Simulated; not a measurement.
YN (Fm-3m), HSE06 with spin-orbit coupling, rigid bands: band gap 1.03 eV, N_c = 1.33e19 cm⁻³ and N_v = 2.10e19 cm⁻³ at 300 K, conductivity masses of 0.235 mₑ (electrons) and 0.552 mₑ (holes). Take k_BT = 0.02585 eV.

Task: What thermal injection velocity √(2k_BT/πm) limits a ballistic channel?

Result: 1.11e7 cm/s for electrons and 7.24e6 cm/s for holes, a ratio of √(m_h/m_e) = 1.53, for dilute carriers.

Task: Find the intrinsic carrier density and the intrinsic Fermi level.

Result: n_i = √(N_c N_v) exp(−E_g/2k_BT) = 1.67e19 × exp(−19.92) = 3.7e10 cm⁻³. The level lies (k_BT/2) ln(N_v/N_c) = 6 meV from mid-gap (positive towards the conduction band). Each 0.1 eV added to the gap lowers n_i by a factor of 6.9.

Task: What built-in voltage has an abrupt junction with N_A = 1e16 and N_D = 1e18 cm⁻³, all dopants ionised?

Result: V_bi = E_g/e − (k_BT/e) ln(N_c N_v/(N_A N_D)) = 1.03 − 0.02585 × 10.24 = 0.77 V. It follows the computed gap one for one.

Rigid, parabolic bands with the computed gap; masses take one relaxation time for all states. Geometry: cell and atoms relaxed with PBEsol.
